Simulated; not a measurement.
The (10-10) face of wurtzite InN can be cut between different planes. Symmetric, stoichiometric slabs relaxed in the 1x1 cell (20.7 Å²): top plane In + N, 1.03 Å over the next in the ideal cut; top plane In + N, 2.07 Å over the next in the ideal cut.

The numbers are results of PBE (plane waves to 420 eV, PAW), not measurements.

Question: Rank these by surface energy (lowest first), as PBE gives it.

Answer: the cut with an outer spacing of 1.03 Å (1.19 J/m²), the cut with an outer spacing of 2.07 Å (2.74 J/m²)
